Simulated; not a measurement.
Base system: Pd in the fcc (Cu type) structure (space group Fm-3m, No. 225; a = 3.945 Å; relaxed with 0.1 eV smearing). Axes: x, y, z lie along the cube axes.

Computed with PBE/PAW, scalar-relativistic without spin-orbit coupling.

For the base:

Shortest interatomic distance: 2.790 Å

One thing is altered: tensor shear ε_xy = +1.14 % (engineering shear γ = 0.0228); the atoms relax in the strained cell.

What happens to the energy relative to the base?

The energy goes up by 1.8 meV/atom.

Estimate the effect on the stress.

The stress (xx, yy, zz, yz, xz, xy; compression positive) comes out as (0.2, 0.2, 0.0, 0.0, 0.0, -1.7) GPa.

What happens to the shortest interatomic distance?

The shortest interatomic distance drops by 0.032 Å (2.790 Å → 2.758 Å).

No phonon test of stability was made. All final runs are without spin polarisation.
